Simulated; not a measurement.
Cell and atoms of molten Si$_{24}$O$_{24}$C$_{12}$N$_{12}$: The frame is taken from the liquid, at a set temperature of 3100 K (mean kinetic temperature of the stretch 3359 K), run with the CHGNet potential and a short-range wall. O and N atoms were pushed apart under 1.9 Å during the dynamics, to hinder bonds among them. The volume is set by the preparation, not predicted. It is a model cell: composition and starting density were chosen by hand, and all elements were melted together. Levels lie close to the Fermi energy in this frame, and no moments were tried. The stretch lasted under a few ps.

```
CNO2Si2
1.0
    9.89293     0.00000     0.00000
    0.00000     9.89293     0.00000
    0.00000     0.00000     9.89293
Si O C N
24 24 12 12
Direct
  0.03715   0.95182   0.25438
  0.96984   0.64344   0.63781
  0.55022   0.75382   0.37973
  0.09970   0.33106   0.16771
  0.52361   0.11003   0.85999
  0.60801   0.56691   0.18402
  0.04295   0.30896   0.81785
  0.13956   0.43563   0.52926
  0.35607   0.25169   0.30614
  0.05032   0.67294   0.96333
  0.09854   0.70904   0.38097
  0.43267   0.55055   0.69592
  0.65107   0.04816   0.27139
  0.80093   0.89112   0.74106
  0.86738   0.46645   0.15683
  0.77458   0.23948   0.30366
  0.09126   0.91823   0.60093
  0.40499   0.50755   0.95192
  0.57045   0.31669   0.07454
  0.92155   0.04454   0.97645
  0.78349   0.14242   0.59842
  0.50652   0.03055   0.46898
  0.43248   0.86954   0.90989
  0.66380   0.38572   0.65814
  0.93925   0.38368   0.26484
  0.49555   0.69878   0.25124
  0.40060   0.13672   0.42315
  0.12305   0.30352   0.01174
  0.55768   0.27129   0.90814
  0.71163   0.51976   0.32130
  0.74028   0.97753   0.61787
  0.16440   0.24290   0.28780
  0.77848   0.25874   0.69866
  0.73392   0.74502   0.78726
  0.46157   0.19706   0.15700
  0.42581   0.64898   0.85869
  0.59121   0.91331   0.37299
  0.00586   0.36726   0.60225
  0.48672   0.92487   0.74726
  0.03488   0.59833   0.46352
  0.69808   0.65191   0.03350
  0.32297   0.00725   0.20270
  0.98081   0.14915   0.83796
  0.16451   0.84386   0.29150
  0.81866   0.62532   0.59394
  0.08257   0.14225   0.53856
  0.84554   0.94773   0.89327
  0.96133   0.83739   0.66035
  0.21371   0.85379   0.98833
  0.33223   0.17185   0.81101
  0.70054   0.77909   0.10203
  0.68736   0.64779   0.64320
  0.57506   0.69898   0.53895
  0.31315   0.02048   0.08836
  0.28962   0.67848   0.55041
  0.45848   0.70932   0.61027
  0.09294   0.04219   0.46692
  0.13686   0.53178   0.15704
  0.60562   0.87963   0.02432
  0.81651   0.81548   0.17096
  0.12210   0.82606   0.92407
  0.63160   0.53405   0.72580
  0.48560   0.46976   0.08515
  0.20550   0.78083   0.51460
  0.10840   0.61264   0.23824
  0.97635   0.05158   0.14092
  0.69688   0.20035   0.45717
  0.73431   0.30404   0.12875
  0.78604   0.93123   0.23051
  0.23701   0.23679   0.75819
  0.58931   0.01430   0.99865
  0.27311   0.54796   0.58065
```

These are PBE, scalar-relativistic without spin-orbit coupling (plane waves to 420 eV, PAW) values and carry that method's errors. Sampling: the zone centre alone; Fermi-Dirac width 0.1 eV; no spin polarisation. One k-point is coarse where levels lie close to the Fermi energy, as here: forces can move by some tenths of an eV/Å on a denser mesh.

Task: What static pressure (without the ions' kinetic part) does the frame have on this sampling and cutoff?

Result: 4.14 GPa

Task: Which atoms bear the largest forces, and how large is the r.m.s. force component?

Result: Si20 (9.61 eV/Å along [0.64, 0.70, 0.32]), C49 (9.49 eV/Å along [0.81, 0.25, 0.52]), Si11 (8.25 eV/Å along [0.41, 0.79, -0.45]), N61 (7.99 eV/Å along [-0.75, -0.15, -0.64]), O40 (7.21 eV/Å along [-0.55, -0.60, 0.59]), O47 (7.04 eV/Å along [-0.50, -0.63, -0.60]), Si15 (6.96 eV/Å along [-0.69, 0.38, -0.62]), O25 (6.93 eV/Å along [0.52, -0.69, 0.51]). The r.m.s. component is 2.45 eV/Å.
